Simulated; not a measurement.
Step 2 of the relaxation of H interstitial started at a bond centre in diamond, charge −1: positions (Å) and forces (eV/Å). Method: PBE, PAW (plane waves to 420 eV). Γ-point k-points, no spin polarisation. The relaxation began from the geometry relaxed at the charge before, with small random moves. Other starts of this defect can end lower.

```
217
Lattice="10.7146 0.0000 0.0000 0.0000 10.7146 0.0000 0.0000 0.0000 10.7146" Properties=species:S:1:pos:R:3:forces:R:3 pbc="T T T"
C     -0.2383    -0.2078    -0.2105    0.9419   -0.8478   -0.6839
C      0.0595     1.8421     1.8325   -0.2024   -0.2985    0.2446
C      1.1303     1.1149     1.1331   -0.1245    0.4374   -0.7226
C      0.9054     2.7253     2.7245   -0.0770   -0.0368   -0.1041
C      1.8296     0.0400     1.8269    0.3029    0.3224    0.7505
C      1.8356     1.8337     0.0456    0.2025    0.1448    0.4780
C      2.7350     0.8923     2.7291   -0.5628    0.2433   -0.4069
C      2.7379     2.7334     0.8966   -0.7483   -0.5777    0.2630
C      0.0130    -0.0002     3.5575   -0.5961    0.2533    0.3823
C     -0.0005     1.7807     5.3626   -0.0001   -0.0612   -0.0973
C      0.8896     0.8864     4.4685    0.3663    0.3642    0.0750
C      0.8921     2.6736     6.2543    0.0445    0.0404    0.0069
C      1.7851    -0.0033     5.3596    0.0422    0.0855   -0.0771
C      1.7984     1.8029     3.6000    0.1527   -0.3106   -0.1561
C      2.6824     0.8905     6.2532   -0.1898    0.0387   -0.0081
C      2.6864     2.6863     4.4808   -0.0259   -0.0707   -0.0267
C     -0.0047    -0.0076     7.1445    0.0216   -0.1113   -0.4170
C     -0.0048     1.7616     8.9435    0.0041   -0.0154   -0.3153
C      0.8860     0.8737     8.0413    0.0145    0.5459   -0.0593
C      0.8897     2.6653     9.8376    0.2928   -0.0754    0.0240
C      1.7622    -0.0088     8.9236    0.3656    0.0165    0.6664
C      1.7857     1.7830     7.1456   -0.1189   -0.2335    0.1538
C      2.6790     0.9006     9.8507   -0.5833   -0.0039   -0.7434
C      2.6741     2.6721     8.0451    0.0470    0.1348   -0.0722
C      0.0134     3.5635    -0.0102   -0.4050   -0.0725    0.7371
C      0.0016     5.3622     1.7834   -0.0697   -0.1244   -0.0910
C      0.8993     4.4738     0.8922   -0.0127   -0.1129    0.0910
C      0.8923     6.2512     2.6745    0.0623    0.0818    0.1221
C      1.8004     3.6043     1.8065    0.0603   -0.3708   -0.4527
C      1.7869     5.3615    -0.0019   -0.0559   -0.0021    0.0519
C      2.6795     4.4730     2.6834    0.3028    0.3727    0.1734
C      2.6786     6.2536     0.8932    0.0070    0.0440   -0.1125
C      0.0084     3.5953     3.5962   -0.0488    0.0236    0.0879
C     -0.0037     5.3561     5.3557    0.1886    0.0659    0.1001
C      0.8928     4.4751     4.4770   -0.0388    0.0452    0.0426
C      0.8917     6.2430     6.2439   -0.2312    0.0080    0.0285
C      1.7870     3.5764     5.3667    0.0078   -0.0645    0.0058
C      1.7868     5.3635     3.5777   -0.0027    0.0234   -0.0545
C      2.6789     4.4622     6.2537   -0.0583    0.0897    0.0950
C      2.6795     6.2535     4.4651   -0.0760   -0.0021   -0.0300
C     -0.0036     3.5634     7.1462    0.0378   -0.0034    0.0294
C     -0.0062     5.3496     8.9316    0.1217    0.0036   -0.1504
C      0.8917     4.4570     8.0397   -0.1017    0.0150    0.0223
C      0.8866     6.2492     9.8177    0.0256    0.0081    0.0675
C      1.7807     3.5631     8.9392    0.0459    0.0062   -0.1539
C      1.7804     5.3552     7.1437    0.1402   -0.0975    0.0097
C      2.6790     4.4661     9.8249    0.0940   -0.0186    0.0474
C      2.6721     6.2495     8.0355    0.0818   -0.0663   -0.0217
C     -0.0095     7.1428    -0.0049   -0.0928   -0.3013   -0.1938
C     -0.0092     8.9393     1.7748    0.0378    0.0991   -0.6329
C      0.8761     8.0322     0.8796    0.3348    0.4354    0.3450
C      0.8852     9.8494     2.6689    0.4691   -0.5858   -0.0815
C      1.7863     7.1413     1.7837   -0.2401    0.2329   -0.1769
C      1.7563     8.9455    -0.0170    0.2268   -0.5513    0.6585
C      2.6750     8.0398     2.6758   -0.0420    0.1010   -0.0117
C      2.6493     9.8440     0.9015    0.5985   -0.0784   -0.5466
C     -0.0005     7.1474     3.5638   -0.0027    0.0040   -0.0713
C     -0.0044     8.9248     5.3525    0.0848    0.0186   -0.0271
C      0.8923     8.0375     4.4593   -0.0279    0.0276    0.0149
C      0.8922     9.8204     6.2463   -0.1262   -0.1237    0.0450
C      1.7811     7.1420     5.3549    0.1472    0.0046   -0.0053
C      1.7858     8.9348     3.5716   -0.1779    0.1100   -0.2808
C      2.6753     8.0336     6.2495    0.0087    0.0130   -0.1273
C      2.6823     9.8241     4.4651    0.0570   -0.0243    0.1371
C     -0.0043     7.1245     7.1275    0.0335    0.0202    0.0419
C     -0.0153     8.8902     8.8761    0.2326   -0.3023    0.6192
C      0.8801     8.0104     8.0116    0.0480   -0.0437   -0.2099
C      0.8538     9.7589     9.7783   -0.9799    0.7250   -0.5400
C      1.7759     7.1402     8.9211    0.0266   -0.0029    0.0693
C      1.7792     8.9213     7.1357    0.0186   -0.0086    0.0166
C      2.6676     8.0412     9.8209   -0.0907    0.0927   -0.1142
C      2.6714     9.8202     8.0298   -0.1015   -0.0232    0.2409
C      3.5587     0.0208    -0.0039    0.2410   -0.6051    0.6017
C      3.6096     1.7972     1.7987   -0.4484    0.2150    0.1120
C      4.4722     0.9061     0.8998    0.0589   -0.2521   -0.2330
C      4.4799     2.6875     2.6873    0.1249   -0.0583   -0.0274
C      5.3566     0.0029     1.7857    0.0232   -0.0201   -0.0501
C      5.3610     1.7900    -0.0027   -0.0385   -0.0256    0.1561
C      6.2525     0.8910     2.6783    0.0069    0.1440   -0.0162
C      6.2543     2.6835     0.8929   -0.0094   -0.0724    0.0057
C      3.5967     0.0082     3.5971    0.1476   -0.1997    0.0968
C      3.5765     1.7850     5.3689    0.0257    0.0798   -0.1142
C      4.4789     0.8927     4.4772   -0.0213   -0.0304    0.0977
C      4.4623     2.6778     6.2566    0.1409   -0.0093   -0.0595
C      5.3615    -0.0008     5.3586   -0.0827    0.0109   -0.0251
C      5.3642     1.7867     3.5795    0.1332    0.0555   -0.0474
C      6.2436     0.8892     6.2442    0.1335   -0.0430    0.0059
C      6.2567     2.6766     4.4691   -0.0396    0.0535   -0.1714
C      3.5679    -0.0031     7.1441    0.0013    0.0106   -0.0060
C      3.5676     1.7874     8.9384    0.0051   -0.1731    0.0054
C      4.4583     0.8891     8.0402    0.0531    0.1299   -0.0793
C      4.4674     2.6815     9.8267    0.0657    0.1413   -0.1207
C      5.3525    -0.0026     8.9232   -0.0967    0.0029    0.1735
C      5.3554     1.7828     7.1418   -0.0715    0.0195    0.1149
C      6.2455     0.8911     9.8191    0.0380   -0.0107   -0.0145
C      6.2482     2.6767     8.0351    0.0090   -0.0885   -0.0642
C      3.5940     3.5921     0.0096    0.3385    0.4207   -0.2171
C      3.5754     5.3661     1.7863    0.0009   -0.0296    0.0500
C      4.4783     4.4791     0.8952   -0.0069    0.0317   -0.1301
C      4.4630     6.2569     2.6782    0.0286   -0.0768   -0.0228
C      5.3678     3.5814     1.7897   -0.0390   -0.0998   -0.0462
C      5.3597     5.3637    -0.0017   -0.0940   -0.1026    0.0798
C      6.2557     4.4654     2.6791    0.0719    0.0711   -0.0103
C      6.2437     6.2464     0.8890    0.0763    0.0721   -0.0762
C      3.5788     3.5769     3.5729   -0.0969   -0.0175    0.1775
C      3.5710     5.3558     5.3579    0.0053    0.0820    0.0336
C      4.4681     4.4674     4.4660   -0.0041   -0.0255   -0.0448
C      4.4593     6.2503     6.2513    0.1288   -0.0636   -0.0929
C      5.3597     3.5701     5.3571   -0.0374    0.0045    0.1087
C      5.3602     5.3605     3.5714   -0.0463   -0.0188   -0.0295
C      6.2513     4.4610     6.2501   -0.0568    0.0449   -0.0139
C      6.2501     6.2486     4.4629    0.0546    0.0643   -0.0668
C      3.5703     3.5688     7.1471   -0.0662    0.0012    0.0860
C      3.5693     5.3549     8.9288   -0.1113    0.0485    0.0114
C      4.4610     4.4612     8.0392    0.0597    0.0577   -0.1015
C      4.4601     6.2521     9.8198   -0.1075   -0.0103    0.0277
C      5.3581     3.5705     8.9257   -0.1059   -0.0380    0.1673
C      5.3545     5.3559     7.1434   -0.0365   -0.0882   -0.0717
C      6.2474     4.4645     9.8184    0.0724   -0.1131    0.0887
C      6.2455     6.2445     8.0312   -0.0349    0.0503    0.0940
C      3.5616     7.1518    -0.0048    0.0999   -0.0948    0.1314
C      3.5627     8.9393     1.7834   -0.1353    0.0115   -0.0633
C      4.4558     8.0442     0.8904   -0.0154   -0.0124   -0.0419
C      4.4647     9.8276     2.6787    0.0496   -0.0519    0.1379
C      5.3504     7.1448     1.7811    0.0763    0.0636    0.0507
C      5.3493     8.9346    -0.0027   -0.0626   -0.0934   -0.0357
C      6.2472     8.0372     2.6728   -0.0185   -0.1528    0.0361
C      6.2443     9.8240     0.8882   -0.0120   -0.0456    0.1380
C      3.5680     7.1471     3.5672    0.0960    0.0073    0.1374
C      3.5726     8.9271     5.3564   -0.1227    0.0243   -0.0291
C      4.4644     8.0375     4.4607   -0.0335   -0.0545    0.0220
C      4.4612     9.8200     6.2477    0.0924   -0.0387    0.0626
C      5.3570     7.1412     5.3535   -0.1181   -0.0007    0.0461
C      5.3576     8.9275     3.5689   -0.0633    0.0880   -0.1091
C      6.2457     8.0318     6.2467    0.0496    0.0356   -0.1224
C      6.2502     9.8185     4.4603    0.0074    0.1161   -0.0564
C      3.5666     7.1420     7.1413   -0.1024   -0.0356    0.0377
C      3.5641     8.9310     8.9282   -0.1074   -0.0580   -0.0912
C      4.4554     8.0318     8.0328    0.0697    0.1003    0.0545
C      4.4511     9.8252     9.8203    0.1493    0.1138    0.0316
C      5.3453     7.1392     8.9258    0.1424    0.0196   -0.0482
C      5.3524     8.9224     7.1390   -0.1419    0.0916    0.0009
C      6.2370     8.0305     9.8161   -0.0868   -0.0292   -0.0420
C      6.2384     9.8166     8.0280    0.0457   -0.0718   -0.0467
C      7.1320     0.0004     0.0021    0.0797   -0.3712   -0.4991
C      7.1440     1.7872     1.7838    0.1494   -0.1336   -0.0702
C      8.0402     0.8860     0.8779   -0.4519   -0.0070    0.5357
C      8.0441     2.6759     2.6763   -0.0062   -0.0179    0.0434
C      8.9304    -0.0030     1.7577    0.0924    0.0826    0.2561
C      8.9197     1.7550     0.0052    0.7328    0.4574   -0.5006
C      9.8423     0.9046     2.6690    0.0515   -0.4236   -0.1657
C      9.8409     2.6612     0.9034    0.0701    0.2665   -0.4757
C      7.1452    -0.0008     3.5637    0.0497   -0.1208    0.0121
C      7.1445     1.7839     5.3540    0.0659   -0.0686    0.0488
C      8.0414     0.8908     4.4567   -0.0224   -0.0420    0.0249
C      8.0370     2.6733     6.2497   -0.0568    0.0298   -0.0762
C      8.9278    -0.0047     5.3500    0.0634   -0.0027    0.0321
C      8.9422     1.7792     3.5662   -0.1554    0.1808   -0.0125
C      9.8195     0.8848     6.2515   -0.0014    0.0728   -0.0625
C      9.8264     2.6784     4.4689    0.0177    0.0611   -0.0400
C      7.1267    -0.0061     7.1241    0.0541    0.1086    0.1323
C      7.1381     1.7805     8.9222   -0.0466   -0.0649    0.0166
C      8.0122     0.8795     8.0121   -0.2504    0.1677   -0.2801
C      8.0321     2.6702     9.8207    0.1974   -0.1423    0.1733
C      8.8800    -0.0081     8.8724    0.3359   -0.3100    0.5014
C      8.9228     1.7767     7.1386   -0.0248   -0.0014    0.0220
C      9.7782     0.8371     9.7698   -0.8456    0.3324   -0.1064
C      9.8157     2.6679     8.0374    0.2086   -0.1393    0.1733
C      7.1465     3.5683     0.0002   -0.0540    0.0311   -0.0902
C      7.1465     5.3555     1.7808   -0.0382    0.0006    0.0828
C      8.0429     4.4579     0.8919   -0.0289    0.0087    0.0077
C      8.0376     6.2488     2.6734   -0.0392    0.0936   -0.0903
C      8.9420     3.5670     1.7876   -0.0713   -0.1080   -0.1129
C      8.9276     5.3482    -0.0026    0.0702    0.0279    0.0245
C      9.8274     4.4670     2.6823    0.0097    0.0452   -0.0240
C      9.8177     6.2494     0.8854    0.0273   -0.0422    0.1022
C      7.1487     3.5691     3.5695    0.0057    0.0292    0.0849
C      7.1432     5.3545     5.3537   -0.0351   -0.0461    0.0217
C      8.0379     4.4642     4.4628    0.0209   -0.0657   -0.0882
C      8.0344     6.2435     6.2418   -0.0633    0.0752    0.0762
C      8.9291     3.5680     5.3553    0.0018   -0.0278    0.0574
C      8.9283     5.3595     3.5648    0.0787   -0.1042    0.0934
C      9.8210     4.4580     6.2493   -0.0564    0.0424   -0.0087
C      9.8219     6.2495     4.4569   -0.0551    0.0118   -0.0289
C      7.1431     3.5655     7.1425   -0.0083   -0.0033   -0.0067
C      7.1375     5.3470     8.9248    0.0145    0.0901    0.0070
C      8.0332     4.4558     8.0361    0.0465    0.0087   -0.0337
C      8.0249     6.2356     9.8173    0.0631    0.0026   -0.1123
C      8.9291     3.5609     8.9327   -0.0186    0.0000   -0.0719
C      8.9234     5.3495     7.1379    0.0812   -0.0927    0.0565
C      9.8293     4.4508     9.8267   -0.2763    0.1772   -0.2094
C      9.8141     6.2367     8.0309    0.0349   -0.0444   -0.1060
C      7.1257     7.1304    -0.0076    0.0034   -0.0949    0.1786
C      7.1359     8.9197     1.7787    0.0027    0.1602   -0.1232
C      8.0113     8.0146     0.8780   -0.2972   -0.3013    0.1596
C      8.0354     9.8158     2.6650    0.0759    0.3012    0.0251
C      8.9247     7.1433     1.7736   -0.0454   -0.0710    0.0688
C      8.8716     8.8778    -0.0157    0.4152    0.3645    0.1555
C      9.8233     8.0464     2.6623   -0.1220   -0.2295    0.2342
C      9.7586     9.7833     0.8344   -0.0075   -0.5812    0.3941
C      7.1435     7.1420     3.5637   -0.0666   -0.0215    0.0144
C      7.1389     8.9269     5.3461    0.0858   -0.1224    0.0868
C      8.0361     8.0334     4.4523   -0.0736    0.0176    0.0527
C      8.0299     9.8167     6.2371   -0.0537   -0.0679   -0.0404
C      8.9254     7.1360     5.3439    0.0601    0.0816    0.1069
C      8.9282     8.9300     3.5600    0.0263   -0.0631    0.0126
C      9.8170     8.0238     6.2386   -0.0578    0.0092   -0.0808
C      9.8225     9.8164     4.4577    0.0222    0.1807   -0.1431
C      7.1364     7.1374     7.1365    0.0439   -0.0648   -0.0662
C      7.1258     8.9161     8.9185   -0.0834    0.0655   -0.0507
C      8.0250     8.0258     8.0246    0.0549   -0.0404    0.0401
C      8.0078     9.7934     9.8054   -0.0684    0.5611   -0.1227
C      8.9150     7.1209     8.9157    0.0603    0.1569    0.1788
C      8.9185     8.9144     7.1225    0.1402    0.1070    0.1106
C      9.7983     8.0100     9.8094    0.0780    0.0642   -0.3441
C      9.8175     9.8017     8.0084   -0.6128    0.1468   -0.0353
H      0.4555     0.4362     0.4231    0.0641    0.2700    0.3626
```

The cell's energy here lies 0.25 eV above the relaxed end, reached after 5 steps.
